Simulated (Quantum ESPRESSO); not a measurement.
# Several settings converged on a (001) slab of MoSe2 (cut from a parent of space group no. 194; 6 atoms in the cell)

```xyz
6
Lattice="3.2736 0.0000 0.0000 -1.6368 2.8350 0.0000 0.0000 0.0000 23.7519" Properties=species:S:1:pos:R:3 pbc="T T T"
Mo     1.6368     0.9450     8.6596
Mo     0.0000     1.8900    15.0923
Se     1.6368     0.9450    16.7519
Se     0.0000     1.8900    10.3193
Se     0.0000     1.8900     7.0000
Se     1.6368     0.9450    13.4327
```

Base method: PBEsol, GBRV 1.5 ultrasoft (PBESOL) pseudopotentials (plane waves; Quantum ESPRESSO).

Base settings: ecutwfc = 40 Ry; ecutrho = 320 Ry; occupations = smearing; smearing = fd; degauss = 0.0036749 Ry; potentials = {Mo: mo_pbesol_v1.uspp.F.UPF, Se: se_pbesol_v1.uspp.F.UPF}; K_POINTS = automatic 4 4 1 0 0 0; conv_thr = 1e-10 Ry; mixing_beta = 0.4.

The count of work is k-points × plane waves × bands × iterations; it is no time. Core times come from one kind of shared machine, to one figure; runs under 30 s give none.

**The vacuum**

The mesh stays at the base's, so the ladder's end is converged at best in this setting alone.

Only quantities that move along the ladder and can be compared are tabulated.

| vacuum between outermost atoms (Å) | free energy less the last step's (meV/atom) | largest difference of a force vector from the last step's (eV/Å) | count of work / last | core time / last (rough) |
|---|---|---|---|---|
| 3.0 | 2.90 | 0.078 | 0.30 | 0.3 |
| 5.0 | 0.05 | 0.002 | 0.35 | 0.4 |
| 7.0 | -0.06 | 0.001 | 0.40 | 0.5 |
| 14.0 | -0.05 | 0.002 | 0.60 | 0.5 |
| 30.0 | 0.00 | 0.000 | 1.0 | 1 |

Smallest vacuum between outermost atoms (Å) that holds the forces within 0.005 eV/Å of the last step, with all finer ones: 5.0, at 0.35 of the last step's count of work and about 0.4 of the last step's time; the step before is off by 0.078 eV/Å.

Smallest vacuum between outermost atoms (Å) that holds the free energy within 1 meV/atom of the last step, with all finer ones: 5.0, at 0.35 of the last step's count of work and about 0.4 of the last step's time; the step before is off by 2.9 meV/atom.

**The k-point mesh**

Only quantities that move along the ladder and can be compared are tabulated.

```tsv
K_POINTS	free energy less the last step's (meV/atom)	largest difference of a force vector from the last step's (eV/Å)	count of work / last	core time / last (rough)
automatic 2 2 1 0 0 0	294.10	0.354	0.043	0.3
automatic 4 4 1 0 0 0	-20.13	0.031	0.086	0.3
automatic 5 5 1 0 0 0	0.31	0.007	0.10	0.4
automatic 7 7 1 0 0 0	-0.01	0.001	0.16	0.4
automatic 22 22 1 0 0 0	0.00	0.000	1.0	1
```

Coarsest K_POINTS that holds the forces within 0.005 eV/Å of the last step, with all finer ones: automatic 7 7 1 0 0 0, at 0.16 of the last step's count of work and about 0.4 of the last step's time; the step before is off by 0.007 eV/Å.

Coarsest K_POINTS that holds the free energy within 0.5 meV/atom of the last step, with all finer ones: automatic 5 5 1 0 0 0, at 0.10 of the last step's count of work and about 0.4 of the last step's time; the step before is off by 20 meV/atom.

**The plane-wave cutoff**

Moved along: ecutrho.

The mesh stays at the base's, so the ladder's end is converged at best in this setting alone.

Only quantities that move along the ladder and can be compared are tabulated.

```tsv
ecutwfc	free energy less the last step's (meV/atom)	largest difference of a force vector from the last step's (eV/Å)	count of work / last	core time / last (rough)
20 Ry	120.01	0.008	0.13	0.1
28 Ry	30.18	0.004	0.20	0.2
40 Ry	7.43	0.001	0.35	0.3
48 Ry	3.33	0.001	0.47	0.5
80 Ry	0.00	0.000	1.0	1
```

Coarsest ecutwfc that holds the forces within 0.005 eV/Å of the last step, with all finer ones: 28 Ry, at 0.20 of the last step's count of work and about 0.2 of the last step's time; the step before is off by 0.008 eV/Å.

Coarsest ecutwfc that holds the free energy within 5 meV/atom: not settled: the last two steps still differ by 3.3 meV/atom, over half the tolerance, so the ladder does not show it.

On the base run: the starting cell has typed, rounded lattice constants, without a prior relaxation at this level. The slab is cut from that crystal, and its faces are unrelaxed. Its lattice was rescaled by up to half a per cent. Spin polarisation is off.
